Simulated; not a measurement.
Take BN in the h-BN type structure (space group P6_3/mmc, No. 194; a = 2.500 Å, c = 6.412 Å; layered, stacked along the Cartesian z axis) as the base.

It is then changed as follows: a hydrostatic pressure of 30 GPa.

Levels (PAW): PBEsol-D3(BJ) (420 eV, spin-orbit coupling left out); r2SCAN (500 eV, no spin-orbit coupling); HSE06 (420 eV, scalar-relativistic without spin-orbit coupling); PBEsol+SOC (420 eV, spin-orbit coupling included).

One geometry, relaxed with PBEsol-D3(BJ), under each level:

Notes on the quantities. electron mass: principal values.

| level | band gap | lowest conduction level above the VBM at special points | electron mass |
|---|---|---|---|
| PBEsol-D3(BJ) | 3.65 eV | H 4.15 eV; M 4.27 eV; L 4.30 eV; K 6.12 eV | 0.31, 0.45, 1.9 mₑ (off the special points) |
| r2SCAN | 4.43 eV | H 4.97 eV; M 5.01 eV; L 5.07 eV; K 6.91 eV | 0.35, 0.42, 1.8 mₑ (off the special points) |
| HSE06 | … | … | – |
| PBEsol+SOC | 3.65 eV | H 4.15 eV; M 4.27 eV; L 4.30 eV; K 6.12 eV | 0.31, 0.45, 1.9 mₑ (off the special points) |

**Question.** Give the withheld HSE06 results: the band gap, and the lowest conduction level at Γ, H, L and M (K is not among the HSE06 points).

**Answer.** 
- HSE06, band gap: 5.11 eV
- HSE06, lowest conduction level above the VBM at special points: H 5.67 eV; M 5.73 eV; L 5.77 eV; Γ 9.65 eV

Single points use the geometry relaxed with PBEsol-D3(BJ). Their cutoffs differ, which shifts pressures a little. The hybrid gap comes from the SCF mesh plus the semilocal run's edge points and a few special points and is an upper bound. From pressure 30 GPa on, the axis ratios lie over 15 % from the base's, so the cell there is far from its starting form. Differences between runs with and without spin-orbit coupling are approximate. Load acts through the strain it causes; cell and atoms are relaxed under it. Effective masses come from finite differences of ±0.01 Å⁻¹. Stability against distortions was not tested. No other phases were tried under pressure. No dispersion term is included in some or all runs, though the crystal is layered or molecular.
